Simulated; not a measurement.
This concerns the formation energy of InAgTe2 (chalcopyrite, I-42d) from the elements. Reaction: 2 Te (P3₁21) + In (I4/mmm) + Ag (fcc) → InAgTe2 (chalcopyrite). A negative value means that the right-hand side lies lower. The value is per atom of the solid.

InAgTe2 (chalcopyrite, I-42d), 8 atoms in the cell; metallic (partly filled levels) with PBE, k-point mesh 6×6×6 on the run's own vectors.
```cif
data_Ag4In4Te8
_chemical_formula_sum 'In4 Ag4 Te8'
_space_group_name_H-M_alt 'I-42d'
_space_group_IT_number 122
_space_group_name_Hall 'I -4 2bw'
_cell_length_a 6.47089
_cell_length_b 6.47089
_cell_length_c 12.79780
_cell_angle_alpha 90.000
_cell_angle_beta 90.000
_cell_angle_gamma 90.000
loop_
_atom_site_label
_atom_site_type_symbol
_atom_site_symmetry_multiplicity
_atom_site_Wyckoff_symbol
_atom_site_fract_x
_atom_site_fract_y
_atom_site_fract_z
_atom_site_occupancy
In1 In 4 b 0.00000 0.00000 0.50000 1
Ag1 Ag 4 a 0.00000 0.00000 0.00000 1
Te1 Te 8 d 0.25000 0.25708 0.37500 1
```
(The calculation used a cell of 8 atoms; values per cell refer to that cell.)

Te (P3₁21), 3 atoms in the cell; metallic (partly filled levels) with PBE, k-point mesh 12×12×6 on the run's own vectors. Conventional cell: a = b = 4.3171 Å, c = 5.9673 Å, α = β = 90.00°, γ = 120.00°.

In (I4/mmm), 1 atom in the cell, k-point mesh 24×24×24 on the run's own vectors. Conventional cell: a = 3.3743 Å, b = 3.3743 Å, c = 4.5820 Å, α = 90.00°, β = 90.00°, γ = 90.00°.

Ag (fcc, Fm-3m), 1 atom in the cell, k-point mesh 26×26×26 on the run's own vectors. Conventional cell: a = 4.0734 Å, b = 4.0734 Å, c = 4.0734 Å, α = 90.00°, β = 90.00°, γ = 90.00°.

All numbers come from an electronic-structure code, plane waves with PAW, its PAW set soft_1, cutoff 420 eV. The structures are at rest with PBE+D3(BJ); other levels are single points on them. HSE06 runs on coarser k-point meshes, mended by the PBE difference between the two meshes. Some cells are metallic or hold partly filled levels, where a hybrid on a coarse mesh is less sure. Neutral cells; Fermi-Dirac smearing of at most 0.10 eV in the solids, energies taken to zero width. The lattices are those relaxed with PBE+D3(BJ), so at other levels the solids can be strained, which adds to the spread. A dispersion term (D3(BJ), or D4 for r2SCAN) was computed beside these levels and is taken off wherever the name lacks it. No zero-point or thermal terms. The structures are the rest points that the relaxations reached, not proven lowest. The runs are scalar-relativistic, without spin-orbit coupling. The state moves with the level: InAgTe2 (chalcopyrite) is free of partly filled levels with HSE06 but metallic or partly filled with PBE; Te (P3₁21) is free of partly filled levels with HSE06 but metallic or partly filled with PBE.

Problem. Predict the value from PBE.

Solution. -0.30 eV/atom, for 2 Te (P3₁21) + In (I4/mmm) + Ag (fcc) → InAgTe2 (chalcopyrite).

Problem. What do the other levels give, and how wide is the spread?

Solution. 
```
Functional  value (eV/atom)  less PBE
----------  ---------------  --------
HSE06                 -0.44     -0.14
```

The levels span 0.14 eV/atom, from HSE06 (-0.44) to PBE (-0.30).
